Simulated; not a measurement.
## A computed series for Mg2Sn: response to strain

Take Mg$_{2}$Sn (space group Fm-3m, No. 225; a = 6.818 Å; relaxed with 0.1 eV smearing) as the base. Axes: x, y, z lie along the cube axes.

Strains are applied to the cell and any free atomic positions relax.

Computed with PBE (PAW; 420 eV plane waves; spin-orbit coupling left out).

Notes on the quantities. energy relative to the base: free energy F.

| uniaxial strain ε_zz (%) | energy relative to the base (meV/atom) |
|---|---|
| -3 | 5.4 |
| -2.5 | ? |
| -2 | 2.4 |
| -1.5 | 1.3 |
| -1 | 0.6 |
| -0.5 | 0.1 |
| 0 | 0.0 |

Q: Fit ΔE = Aε² + Bε³ (ε in %) to the rows shown and predict the withheld row.

A: Least squares on the printed values gives A = 0.580 and B = -0.0067 meV/atom (largest residual 0.0 meV/atom); this predicts 3.7 meV/atom, and the run gives 3.7 meV/atom, in agreement.

No phonon test of stability was made.
